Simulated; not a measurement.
SiO2 (Pbcn, No. 60; cell taken from a computed entry) was calculated with PBEsol (PAW).

Settings: plane-wave cutoff 520 eV, 8×8×8 k mesh, scalar-relativistic PAW data made under PBE.

Cell (relaxed at this level):

```
CELL_PARAMETERS angstrom
      4.08135     0.00000     0.00000
      0.00000     5.04059     0.00000
      0.00000     0.00000     4.49548
ATOMIC_POSITIONS crystal
  Si 0.50000 0.34792 0.75000
  Si 0.50000 0.65208 0.25000
  Si 0.00000 0.15208 0.25000
  Si 0.00000 0.84792 0.75000
  O  0.26838 0.61716 0.58015
  O  0.73162 0.38284 0.41985
  O  0.23162 0.88284 0.08015
  O  0.76838 0.11716 0.91985
  O  0.76838 0.88284 0.41985
  O  0.23162 0.11716 0.58015
  O  0.73162 0.61716 0.91985
  O  0.26838 0.38284 0.08015
```

Q: Give the computed Voigt–Reuss–Hill bulk modulus, polycrystal shear modulus (Hill average), Young modulus and Poisson ratio.

A: 
- Voigt–Reuss–Hill bulk modulus: 310 GPa
- polycrystal shear modulus (Hill average): 221 GPa
- Young modulus: 535 GPa
- Poisson ratio: 0.213

Note: the relaxation could not lower the start's symmetry, so the cell can be a saddle point above a distorted one.

Elastic constants are with the ions relaxed.

Computed values are for the static lattice.

Cost on a shared machine: about 70 core-minutes (a rough figure).

The program is a first-principles code.
